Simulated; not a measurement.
Base system: a 14-atom supercell of Na2PdH4 (space group I4/mmm, No. 139; a = 5.256 Å, c = 6.530 Å; a cell from a computed database, its experimental status unchecked) at its relaxed geometry.

Computed with PBEsol (plane waves to 420 eV, PAW, no SOC).

Base values:

| Quantity | Value |
|---|---|
| Mean distance from the defect site to its nearest host atoms | 2.48 Å |
| Pressure | 0.0 GPa |

One thing is altered: a neutral Li on a Na site, atoms relaxed at fixed cell, starting from a slightly rattled geometry.

Tabulated Pauling electronegativity and covalent radius: Na 0.93, 1.66 Å; Li 0.98, 1.28 Å.

Question: Estimate the effect on the largest displacement of a host atom from its site in the perfect cell, mean distance from the defect site to its nearest host atoms and pressure.

Answer: The largest displacement of a host atom from its site in the perfect cell comes out as 0.11 Å; the mean distance from the defect site to its nearest host atoms falls by 0.09 Å to 2.39 Å; the pressure goes from zero to -1.6 GPa.

In so small a cell the defect repeats every few ångströms: this is an ordered compound, not a dilute defect. The defect cell was run spin-polarised and ends with 0.0 μB, as expected for Li replacing isovalent Na in a closed-shell host.

The program is a quantum-chemistry and plane-wave code.
